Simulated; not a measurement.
Starting structure for Ag on the 1x1 (111) surface of fcc Ag, one in a 2x2 cell, started at the site 'hollow Ag-Ag-Ag over Ag at depth 4.7 Å'.

```xyz
17
Lattice="5.8668 0.0000 0.0000 -2.9334 5.0808 0.0000 0.0000 0.0000 26.5000" Properties=species:S:1:pos:R:3 pbc="T T T"
Ag     0.0000     1.6936     9.6916
Ag    -1.4667     4.2340     9.6916
Ag     2.9334     1.6936     9.6916
Ag     1.4667     4.2340     9.6916
Ag     1.4667     0.8468    12.0709
Ag     0.0000     3.3872    12.0709
Ag     4.4001     0.8468    12.0709
Ag     2.9334     3.3872    12.0709
Ag     0.0000     0.0000    14.4291
Ag    -1.4667     2.5404    14.4291
Ag     2.9334     0.0000    14.4291
Ag     1.4667     2.5404    14.4291
Ag     0.0000     1.6936    16.8084
Ag    -1.4667     4.2340    16.8084
Ag     2.9334     1.6936    16.8084
Ag     1.4667     4.2340    16.8084
Ag     1.4667     0.8468    19.2684
```

Level of theory: PBE (plane waves to 420 eV, PAW).

Set-up: 17 atoms, 7.1 Å thick at the start under the adsorbate (thin: gaps and levels are the slab's own); mesh 6x6x1; 0.1 eV smearing; dipole correction on; 8 atoms held, the rest relaxed; start symmetry kept, larger cells not searched; no spin, no spin-orbit, no U, no dispersion correction. Held atoms (counted from 1): 1, 2, 3, 4, 5, 6, 7, 8.

### Question
Which atoms move most when this structure relaxes, how far, and what energy is gained?

### Answer
the energy falls by 0.15 eV. At the end it is bonded to 3 Ag. In PBE it is, or lies within 0.03 eV of, the lowest of the starts that converged. Moves over a fifth of the largest (Å, atoms counted from 1):

| atom | Δx | Δy | Δz |
|---|---|---|---|
| Ag17 | 0.00 | 0.00 | -0.29 |

Path of the relaxation:

```json
[
 {"step": "1", "E − E_final (eV)": "0.152", "largest force component (eV/Å)": "0.902"},
 {"step": "2", "E − E_final (eV)": "0.027", "largest force component (eV/Å)": "0.462"},
 {"step": "4", "E − E_final (eV)": "0.001", "largest force component (eV/Å)": "0.100"},
 {"step": "5", "E − E_final (eV)": "0.000", "largest force component (eV/Å)": "0.024"}
]
```
